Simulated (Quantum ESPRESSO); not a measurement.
σxx against uniaxial strain in rock-salt MgO (space group 225): C11 (Quantum ESPRESSO, PBEsol)

```xyz
2
Lattice="0.0000 2.1082 2.1082 2.0766 0.0000 2.1082 2.0766 2.1082 0.0000" Properties=species:S:1:pos:R:3 pbc="T T T"
Mg     0.0000     0.0000     0.0000
O      2.0766     2.1082     2.1082
```

Method: PBEsol, GBRV 1.5 ultrasoft (PBESOL) pseudopotentials (plane waves; Quantum ESPRESSO). Settings: ecutwfc = 52 Ry; ecutrho = 260 Ry; occupations = smearing; smearing = fermi-dirac; degauss = 0.000734986 Ry; potentials = {Mg: mg_pbesol_v1.4.uspp.F.UPF, O: o_pbesol_v1.2.uspp.F.UPF}; K_POINTS = automatic 16 16 16 0 0 0; conv_thr = 1e-10 Ry; mixing_beta = 0.5. The cell above is the first row's. The rows stretch one cube axis (x) by the strain ε and hold the other two. Stress is positive in tension. In all rows fractional positions and the k mesh are held.

```
ε (%)  σxx (GPa)
-----  ---------
-1.5       -4.52
-1.0       -2.82
-0.5       -1.23
0.0         0.27
0.5         1.68
1.0         3.01
1.5         4.25
2.0            ?
```

Fit σxx of the 7 rows that show it with a parabola. Least squares gives σxx = 0.271 + 2.9200·ε - 0.1800·ε². Residuals (row less fit): -0.006, 0.009, 0.004, -0.001, -0.006, -0.001, 0.004; standard error 0.007 (degrees of freedom: 4). The slope at ε = 0, 2.9200 GPa per cent, gives C11 ≈ 100 × 2.9200 = 292 GPa, for the static lattice.

Question: Predict the withheld σxx at ε = 2.0 from the fit, and compare with the calculation.

Answer: σxx = 0.271 + 2.9200 × 2.0 - 0.1800 × 2.0² = 5.391 GPa. The calculation gives 5.42 GPa, 0.029 GPa above the prediction (0.3 % of the range of σxx in the table). The row lies outside the fitted rows, so this is an extrapolation. From the scatter of the fitted rows alone, a prediction at this place has a standard error of 0.013 GPa, so the miss is 2.3 times that.

Carrying the step between the two nearest rows on in a straight line would have given 5.49, off by 0.07; series whose last step already gives the withheld value aren't shown. The reference cell has the volume at which an earlier scan in this program and functional put its minimum by a fit. The runs keep the symmetry of the cell, so they don't test it for distortions. The unstrained cell stands at a pressure of -0.27 GPa, and the constants belong to that pressure. By symmetry this strain leaves no force on the atoms; the largest in the rows is 0.000 eV/Å. Cutoffs and mesh are single choices, not tested for convergence of this quantity. Series with a scatter that would blur these digits, or in which a gap closes, are not shown. Strain series were run only where this level's volume lies within 10 % of a first guess from the measured size.
